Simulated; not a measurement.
Effective masses and thermopower of MgS (Immm)

Here is the system:

```xyz
2
Lattice="0.0121 2.5987 2.5869 2.5987 0.0121 2.5869 2.6108 2.6108 0.0000" Properties=species:S:1:pos:R:3 pbc="T T T"
Mg     0.0000     0.0000     0.0000
S      2.6108     2.6108     2.5869
```

These are PBEsol with spin-orbit coupling, rigid bands (plane waves, PAW) values and carry that method's errors. Condition of this run: uniaxial stress along [110] of -1 GPa (compression positive) (the target of the relaxation). How the cell was made: cell and atoms relaxed with PBEsol, then loaded as said.

band gap: 2.63 eV
electron conductivity mass (300 K, dilute): 0.33 (x), 0.33 (y), 0.41 (z) mₑ
hole conductivity mass (300 K, dilute): 1.75 (x), 1.75 (y), 1.16 (z) mₑ
effective density of states N_c (300 K): 9.1e18 cm⁻³
effective density of states N_v (300 K): 4.3e19 cm⁻³
density-of-states mass, electrons: 0.51 mₑ
density-of-states mass, holes: 1.43 mₑ
Seebeck coefficient, n-type 1e19 cm⁻³, 300 K: -254 μV/K
best n-type power factor at 300 K for τ = 10 fs (best axis; densities from 1e16 to 1e21 cm⁻³ tried, whether or not they can be reached): 7.4 μW/(cm·K²) at 1e20 cm⁻³
Seebeck coefficient, p-type 1e19 cm⁻³, 300 K: 403 μV/K

The masses are the diagonal elements of the mass tensor (the inverse of the conductivity tensor). Under this load x and y aren't principal axes: those are [110], [1-10] and [001]. The holes have a large xy term, being much heavier along [110] than along [1-10], so their 1.75 mₑ is the mass along neither, and they conduct better along x than along z despite the larger diagonal element.

Rigid bands; masses and Seebeck coefficients take one relaxation time τ for all states and one kind of carrier; polarons and phonon drag are left out.
